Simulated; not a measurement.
Consider the following.

End structure of a slab of composition WS2 (6 atoms a cell, 9.8 Å from the lowest to the highest atom), a constructed model, named by its composition alone, at the in-plane lattice given:

```yaml
crystal:
  lattice:
    - [3.18840, 0.00000, 0.00000]
    - [-1.59420, 2.76124, 0.00000]
    - [0.00000, 0.00000, 27.00000]
  atoms:
    - { symbol: W, position: [0.66667, 0.33333, 0.35347] }
    - { symbol: S, position: [0.33333, 0.66667, 0.29547] }
    - { symbol: S, position: [0.33333, 0.66667, 0.41140] }
    - { symbol: W, position: [0.66667, 0.33333, 0.60122] }
    - { symbol: S, position: [0.33333, 0.66667, 0.54330] }
    - { symbol: S, position: [0.33333, 0.66667, 0.65922] }
```

Slab: 6 atoms; k 9x9x1, smearing 0.025 eV, dipole-corrected; all atoms relaxed; start symmetry kept, larger cells not searched; no spin, no spin-orbit, no U.

### Question
What is the computed highest filled level below the top vacuum level (unnamed code with PBE with D3(BJ) dispersion)?

### Answer
5.44 eV

### Question
Give the gap of the slab on its k-mesh at the level PBE with D3(BJ) dispersion.

### Answer
1.50 eV
